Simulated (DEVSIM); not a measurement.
Structure: illuminated InP p-on-n cell, one wavelength, at 250 K.

| layer (left to right) | material | thickness (μm) | Nd (cm⁻³) | Na (cm⁻³) | τn (s) | τp (s) | absorption coefficient (cm⁻¹) |
|---|---|---|---|---|---|---|---|
| 1 | InP | 0.910 | - | 1.1e18 | 8.1e-9 | 1.7e-9 | 7600 |
| 2 | InP | 1.20 | 8.5e16 | - | 1e-8 | 1e-8 | 7600 |

Left contact: ohmic, minority electron recombination velocity 30000 cm/s. Right contact: ohmic, minority hole recombination velocity 300 cm/s. Voltage is applied to the left contact. Recombination: SRH at mid-gap, radiative, Auger. Light enters at the left, 6.4e17 photons cm⁻² s⁻¹, one pass, no reflection. Mobility is μmin + (μ − μmin)/(1 + (N/Nref)^α).

This is a model device: material constants are rounded textbook-type values typed into the input, and sizes, dopings and lifetimes were drawn at random. Values at 300 K; Nc and Nv go as T^1.5, mobilities as T to minus their exponent, the gap by Varshni's rule with the affinity fixed.

| parameter | InP |
|---|---|
| gap (eV) | 1.344 |
| affinity (eV) | 4.38 |
| permittivity | 12.5 |
| Nc (cm⁻³) | 5.7e17 |
| Nv (cm⁻³) | 1.1e19 |
| μn (cm²/Vs) | 5200 |
| μp (cm²/Vs) | 170 |
| μn,min | 400 |
| μp,min | 10 |
| Nref,n | 3e17 |
| Nref,p | 4.9e17 |
| αn | 0.47 |
| αp | 0.62 |
| T exponent of μn | 2 |
| T exponent of μp | 2 |
| B (cm³/s) | 1.2e-10 |
| Cn (cm⁶/s) | 9e-31 |
| Cp (cm⁶/s) | 9e-31 |
| Varshni α (eV/K) | 0.000363 |
| Varshni β (K) | 162 |

Simulated with DEVSIM: 1D drift-diffusion, Boltzmann statistics, complete ionisation; no tunnelling, impact ionisation, image-force lowering or self-heating.

The temperature was swept, all else fixed.

```
temperature (K)  share of generated pairs collected at short circuit  short-circuit current (mA/cm²)  open-circuit voltage (V)  largest field in the device at zero bias (V/cm)
---------------  ---------------------------------------------------  ------------------------------  ------------------------  -----------------------------------------------
250                                                            0.951                            77.9                     1.049                                           170000
300                                                            0.944                            77.3                     0.956                                           160000
350                                                            0.936                            76.7                     0.861                                           160000
400                                                            0.930                            76.1                     0.763                                           160000
450                                                            0.923                            75.6                     0.663                                           150000
500                                                            0.918                            75.2                     0.562                                           150000
```

From the first row to the last the share of generated pairs collected at short circuit goes from 0.951 to 0.918. From the first row to the last the short-circuit current goes from 77.9 to 75.2.
